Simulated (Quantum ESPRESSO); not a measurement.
Quantum ESPRESSO 7.5, DFT, PBE, plane waves, SSSP 1.1.2 efficiency PBE: Al(111) slab of 3 layers, 2x2, atoms displaced (Al12), unrelaxed, 12 atoms. Basis and mesh were picked for this test and aren't claimed converged.

```
Quantity                                                 Value
----------------------------  --------------------------------
cell                          5.73, 5.73, 13.68 Å; 90, 90, 60°
distance to the nearest atom                    2.46 to 2.76 Å
task                                                       scf
k mesh                                                   3×3×1
ecutwfc                                                  45 Ry
ecutrho                                                 360 Ry
occupations                                           smearing
smearing                                                    mv
degauss                                                0.02 Ry
conv_thr                                            1.2e-08 Ry
tprnfor                                                   true
tstress                                                  false
k-point pools (-nk)                                          2
diagonalization                                david (default)
k-points computed                                            5
bands                                                       22
electrons                                                   36
G-vectors of the density                                302617
FFT grid                                             72×72×160
```

Settings of this run: mixing_mode = TF, mixing_beta = 0.1, mixing_ndim = 8; 8 ranks.

| SCF iteration | band solver's avg # of iterations (first pass) | estimated scf accuracy (Ry) |
|---|---|---|
| 1 | 3.0 | 0.52563287 |
| 2 | 2.8 | 0.58340196 |
| 3 | 2.0 | 1.62411431 |
| 4 | 2.0 | 0.27060574 |
| 5 | 1.0 | 0.24174186 |
| 6 | 1.0 | 0.23373207 |
| 7 | 1.0 | 0.37747435 |
| 8 | 2.0 | 1.41888055 |
| 9 | 1.6 | 1.95115068 |
| 10 | 1.8 | 2.57721707 |
| 11 | 1.0 | 2.75087363 |
| 12 | 1.0 | 2.45568530 |
| 13 | 2.0 | 1.22413638 |
| 14 | 2.8 | 0.10534319 |
| … | … | … |
| 29 | 2.0 | 0.00047062 |
| 30 | 3.6 | 0.00036896 |
| 31 | 2.0 | 0.00005793 |
| 32 | 5.4 | 0.00037686 |
| 33 | 3.0 | 0.00003275 |
| 34 | 3.6 | 0.00001429 |
| 35 | 3.0 | 0.00001958 |
| 36 | 1.0 | 0.00001734 |
| … | … | … |
| 49 | 3.6 | 0.00000033 |
| 50 | 3.6 | 0.00000030 |
| 51 | 1.2 | 0.00000018 |
| 52 | 1.0 | 0.00000009 |
| 53 | 1.4 | 0.00000003 |
| 54 | 4.0 | 0.00000001 |
| 55 | 3.8 | 0.00000006 |
| 56 | 2.0 | 5.5E-09 |

It converged after 56 SCF iterations.

Which change of one setting makes this cycle converge in far fewer steps?

One answer among several that fit: mixing_beta = 1 (18 SCF iterations) or mixing_beta = 0.4 (19 SCF iterations) or mixing_beta = 0.7 (21 SCF iterations), all else kept. The other changes of this size gave: mixing_mode = plain (23); mixing_beta = 0.2 (25); mixing_mode = local-TF (33). The first change moves the result by: energy equal as printed, forces (largest component) 0.19 meV/Å. Counts are of single runs.
